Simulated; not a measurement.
**Bilayers of like sheets**

Plane-wave PAW runs of the program at PBE+D3(BJ), 420 eV, without spin–orbit coupling; bilayers in 1×1 cells each in the registry named, which need not be the lowest; interaction energies of the frozen layers; gaps on sampled points. Unlike sheets are strained to one cell, and sheets marked ML, silicene, germanene, stanene, blue-P, arsenene, antimonene, bismuthene, InS, InTe and GaTe are predicted or substrate-bound forms, here free.

| bilayer | spacing (Å) | interaction (meV/Å²) | PBE gap (eV) | HSE06 gap (eV) |
|---|---|---|---|---|
| GaSe on GaSe, antiparallel, shifted by (2/3,1/3); facing atoms over hollows or bridges | (withheld) | (withheld) | 1.48 | 2.36 |
| Bi2Te3 on Bi2Te3, parallel, shifted by (2/3,1/3); facing atoms over hollows or bridges | 2.61 | -27.8 | 0.61 | 0.93 |
| SnSe2 on SnSe2, parallel; SnSe2 octahedral (1T); facing atoms over hollows or bridges | 2.80 | -22.1 | (withheld) | (withheld) |
| BP-ML on BP-ML, parallel, shifted by (1/3,2/3); BP-ML is planar boron phosphide; facing B atop P, held by symmetry | 3.52 | -19.4 | 0.74 | 1.17 |

Q: Complete the blanks.

A: 
- GaSe on GaSe, antiparallel, shifted by (2/3,1/3); facing atoms over hollows or bridges, spacing (Å): 3.11
- GaSe on GaSe, antiparallel, shifted by (2/3,1/3); facing atoms over hollows or bridges, interaction (meV/Å²): -18.8
- SnSe2 on SnSe2, parallel; SnSe2 octahedral (1T); facing atoms over hollows or bridges, PBE gap (eV): 0.64
- SnSe2 on SnSe2, parallel; SnSe2 octahedral (1T); facing atoms over hollows or bridges, HSE06 gap (eV): 1.26
